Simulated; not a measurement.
Functionals compared on the (11-1) surface of monoclinic HfO2 in its 1x1 cell (cut with top plane O, bottom plane O), outermost plane spacing 0.38 Å in the ideal cut, in the program (plane waves, PAW). The structure was relaxed with PBE; the other rows are single points on it, each with its references at the same level. Cutoff 420 eV (500 eV for r2SCAN). Ionisation potential less electron affinity is the bulk band gap; PBE's edges come from a band calculation, the others move with the bulk's levels on the slab's mesh. HSE06 used the coarser mesh 3x3x1.

Slab: 48 atoms, Hf16O32, 12.0 Å thick at the start; k 4x4x1, smearing 0.025 eV, dipole-corrected; all atoms relaxed; symmetry of the start imposed; no spin, no spin-orbit, no U. These notes are the PBE run's.

A dash marks a value that is undefined for that row or was read on another mesh.

| functional | surface energy (J/m²) | ionisation potential (eV) | electron affinity (eV) | gap of the slab on its k-mesh (eV) | highest filled level below the top vacuum level (eV) | rough cost of the single point |
|---|---|---|---|---|---|---|
| PBE | 1.01 | 6.88 | 2.84 | 3.87 | 6.56 | – |
| LDA | 1.42 | 7.24 | 3.39 | 3.71 | 6.94 | very roughly 7 core-minutes |
| PBEsol | 1.21 | 6.94 | 3.00 | 3.79 | 6.64 | roughly 8 core-minutes |
| RPBE | 0.79 | 6.73 | 2.60 | 3.95 | 6.40 | very roughly 8 core-minutes |
| r2SCAN | 1.29 | 7.22 | 2.68 | 4.34 | 6.87 | very roughly 10 core-minutes |
| HSE06 | 1.17 | – | – | – | – | – |

The program is a first-principles code.
